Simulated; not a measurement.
Consider CsPbCl$_{3}$ in the cubic perovskite structure (space group Pm-3m, No. 221; a = 5.7356 Å). Axes: x, y, z lie along the cube axes.

Perturbation: the symmetric strain tensor [-0.0097 -0.0022 -0.0100; -0.0022 -0.0041 0.0034; -0.0100 0.0034 -0.0155]; the atoms relax in the strained cell.

Levels (PAW): PBE (420 eV, spin-orbit coupling left out); r2SCAN (500 eV, no spin-orbit coupling); HSE06 (420 eV, scalar-relativistic without spin-orbit coupling); PBE+SOC (420 eV, spin-orbit coupling included).

At the geometry relaxed with PBE, these levels gave the following band gaps, in shuffled order: (a) 2.42 eV, (b) 0.87 eV, (c) 2.06 eV, (d) 2.75 eV.

Task: Match each gap to its level.

Result: (a) r2SCAN; (b) PBE+SOC; (c) PBE; (d) HSE06.

Single points use the geometry relaxed with PBE. HSE06 was sampled on its mesh, a few special points and the semilocal edge points, so its gap is an upper bound. The spin-orbit shifts are approximate. With Pb present, leaving out spin-orbit coupling can change the band edges. Whether these cells are dynamically stable was not tested. Many cubic perovskites are stable only at high temperature; tilts and polar distortions were not tested. This is not the structure that CsPbCl3 has at room temperature and ambient pressure.
